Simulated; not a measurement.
## A computed series for Pb: response to strain

Consider Pb in the fcc (Cu type) structure (space group Fm-3m, No. 225; a = 5.040 Å; relaxed with 0.1 eV smearing). Axes: x, y, z lie along the cube axes.

Strains are applied to the cell and any free atomic positions relax.

Calculations: unnamed code, PBE, PAW, cutoff 420 eV, scalar-relativistic without spin-orbit coupling.

Notes on the quantities. energy relative to the base: free energy F.

```json
[
 {"uniaxial strain ε_zz (%)": "0", "energy relative to the base (meV/atom)": "0.0"},
 {"uniaxial strain ε_zz (%)": "0.5", "energy relative to the base (meV/atom)": "0.1"},
 {"uniaxial strain ε_zz (%)": "1", "energy relative to the base (meV/atom)": "?"},
 {"uniaxial strain ε_zz (%)": "1.5", "energy relative to the base (meV/atom)": "1.0"},
 {"uniaxial strain ε_zz (%)": "2", "energy relative to the base (meV/atom)": "1.8"},
 {"uniaxial strain ε_zz (%)": "2.5", "energy relative to the base (meV/atom)": "2.8"},
 {"uniaxial strain ε_zz (%)": "3", "energy relative to the base (meV/atom)": "4.0"}
]
```

Task: Fit ΔE = Aε² + Bε³ (ε in %) to the rows shown and predict the withheld row.

Result: Least squares on the printed values gives A = 0.455 and B = -0.0034 meV/atom (largest residual 0.0 meV/atom); this predicts 0.5 meV/atom, and the run gives 0.5 meV/atom, in agreement.

No phonon test of stability was made.
